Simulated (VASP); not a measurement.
## AlN: energy against strain

AlN (wurtzite, P6_3mc, 10.632 Å³/atom and stress up to 0.25 GPa in the relaxed cell, c along z) under a strain ε along c (axis z), the other axes held. PBE in VASP (plane waves, PAW), 600 eV, 12×12×6 Γ-centred mesh, Gaussian smearing 0.05 eV; ions are relaxed, or left where forces stay under 0.02 eV/Å, within the symmetry of each cell.

Here s stands for strain and y for E less E0.

```
strain (%)  E less E0 (meV/atom)
----------  --------------------
-3.00                          ?
-1.50                       2.93
-1.00                       1.36
-0.50                       0.39
0.00                        0.00
0.50                        0.19
1.00                        0.97
1.50                        2.33
```

Question: Fit y against s with a parabola, and predict the withheld value at s = -3.00.

Answer: Least squares gives y = -0.002 - 0.1986·s + 1.1695·s². Residuals (row less fit): 0.003, -0.006, 0.000, 0.002, -0.001, 0.001, -0.001; standard error 0.004 (degrees of freedom: 4). Twice the quadratic coefficient over the volume, 2 × 1.1695 meV × 10⁴ × 0.1602 / 10.632 Å³, is the elastic constant C33 = 352.5 ± 0.5 GPa (± standard error of the fit, which holds the terms cut off). At the withheld row, y = -0.002 - 0.1986 × (-3.0) + 1.1695 × (-3.0)² = 11.119 meV/atom. The calculation gives 11.10 meV/atom, 0.019 meV/atom below the prediction (0.2 % of the range of y in the table). The row lies outside the fitted rows, so this is an extrapolation. The scatter of the fitted rows lies at the last printed digit.

A polynomial of degree 3 through the 12 other runs of the series gives 11.13 there. The parabola's miss is about as small as the uncertainty that the scatter of the fitted rows gives the extrapolation, so it is no evidence of cubic or higher terms. Rows are the converged runs of the series near zero and its far end; series whose fitted rows scatter by over a few per cent of the range, as at a crossing or softening among them, aren't shown in this form, nor equations of state whose B0' disagrees with the runs' pressures. Most that stay on the fit to the last digits aren't either.
